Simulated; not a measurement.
Band offset of AlAs/BeTe (110) on BeTe by the potential line-up, from a (110) superlattice of 7 layers of AlAs and 7 of BeTe (both in the zinc blende type), in-plane lattice that of BeTe; the cell holds Al7As7Be7Te7. Offsets are the edge of BeTe less that of AlAs.

Levels used, each named beside its values: PBE (plane waves to 420 eV, PAW); HSE06 (plane waves to 420 eV, PAW). Geometries and values that name no level are of the first. Spin–orbit coupling is left out; with elements this heavy it can move edges by tenths of an eV. Its k-point mesh 6×4×1, Fermi–Dirac width 0.01 eV. HSE06 ran on meshes of its own (5×4×5); its edges and gaps are taken over the mesh and over extra points off it, mostly where PBE has its edges.

| quantity (eV) | AlAs | BeTe |
|---|---|---|
| valence edge over the bulk's mean potential (HSE06) | 0.754 | 0.481 |
| conduction edge over the same (HSE06) | 2.757 | 3.182 |

In the superlattice the mean electrostatic potential energy in BeTe lies +0.261 eV against that in AlAs (PBE).

Problem. Work out the offsets.

Solution. Valence: 0.481 − (0.754) + (+0.261) = -0.01 eV. Conduction: 3.182 − (2.757) + (+0.261) = +0.69 eV.
